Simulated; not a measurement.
# ZnO: band gap against strain

ZnO (wurtzite, P6_3mc, 11.330 Å³/atom at rest, c along z) under an equal strain ε in the (0001) plane with the normal axis free, as in a coherent film. LDA in a plane-wave DFT program (PAW, default set), 420 eV, 12×12×7 Γ-centred mesh, Fermi-Dirac smearing 0.05 eV; ions are relaxed within the symmetry of each cell. Gaps are the smallest over the k-mesh and a band path, without spin-orbit coupling; in all rows the valence edge lies at Γ and the conduction edge at Γ.

Here s stands for strain and Eg for gap.

```csv
strain (%),gap (eV)
0.00,0.801
0.60,0.807
1.20,0.814
1.80,0.817
3.00,?
```

Q: Using a straight line, estimate the missing Eg at s = 3.00 from the other rows, showing the fit.

A: Means: s 0.90000, Eg 0.8097. About the means, the sum of products is 0.016500 and the sum of squares of s is 1.8000; the slope is their ratio. Least squares gives Eg = 0.8015 + 0.00917·s. Residuals (row less fit): -0.0005, 0.0000, 0.0015, -0.0010; standard error 0.0013 (degrees of freedom: 2). Over these rows the gap moves by 0.92 ± 0.10 eV per unit strain. At the withheld row, Eg = 0.8015 + 0.00917 × 3.0 = 0.8290 eV. The calculation gives 0.826 eV, 0.0030 eV below the prediction (12.0 % of the range of Eg in the table). The row lies outside the fitted rows, so this is an extrapolation. From the scatter of the fitted rows alone, a prediction at this place has a standard error of 0.0025 eV, so the miss is 1.2 times that.

One order more, fitted to all 6 runs of the series, follows each within 0.001 eV. The miss may thus come from a slight curvature, but at 1.2 standard errors it can't be told from the scatter of the fitted rows. Rows are the converged runs of the series near zero and its far end; series whose fitted rows scatter by over a few per cent of the range, as at a crossing or softening among them, aren't shown in this form. Most that stay on the fit to the last digits aren't either.
